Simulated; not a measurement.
A structure of ZrN(111), Zr-ended-slab on MoSe2 (a run towards one local minimum of the spacing) (MoSe2 trigonal-prismatic (1H); facing atoms over hollows or bridges; layers strained to one cell) off equilibrium:

```yaml
crystal:
  lattice:
    - [3.28228, 0.00000, 0.00000]
    - [-1.64114, 2.84254, 0.00000]
    - [0.00000, 0.00000, 31.67300]
  atoms:
    - { symbol: Se, position: [0.66667, 0.33333, 0.28415] }
    - { symbol: Mo, position: [0.33333, 0.66667, 0.33688] }
    - { symbol: Se, position: [0.66667, 0.33333, 0.38961] }
    - { symbol: Zr, position: [0.33333, 0.66667, 0.46538] }
    - { symbol: N, position: [0.00000, 0.00000, 0.50712] }
    - { symbol: Zr, position: [0.66667, 0.33333, 0.54887] }
    - { symbol: N, position: [0.33333, 0.66667, 0.59061] }
    - { symbol: Zr, position: [0.00000, 0.00000, 0.63235] }
    - { symbol: N, position: [0.66667, 0.33333, 0.67410] }
    - { symbol: Zr, position: [0.33333, 0.66667, 0.71584] }
```

Computed with PBE+D3(BJ) (plane waves to 420 eV, PAW). No spin–orbit coupling; the runs are not spin-polarised. Its k-point mesh 15×15×1, Fermi–Dirac width 0.05 eV. A dipole correction is on.

### Question
What forces act on the atoms (eV/Å, in the order given)?

### Answer
| atom | Fx | Fy | Fz |
|---|---|---|---|
| Se1 | 0.000 | 0.000 | -0.281 |
| Mo2 | 0.000 | 0.000 | -0.358 |
| Se3 | 0.000 | 0.000 | 1.460 |
| Zr4 | 0.000 | 0.000 | 0.229 |
| N5 | 0.000 | 0.000 | 0.092 |
| Zr6 | 0.000 | 0.000 | -1.114 |
| N7 | 0.000 | 0.000 | -0.122 |
| Zr8 | 0.000 | 0.000 | 1.121 |
| N9 | 0.000 | 0.000 | 0.214 |
| Zr10 | 0.000 | 0.000 | -1.242 |
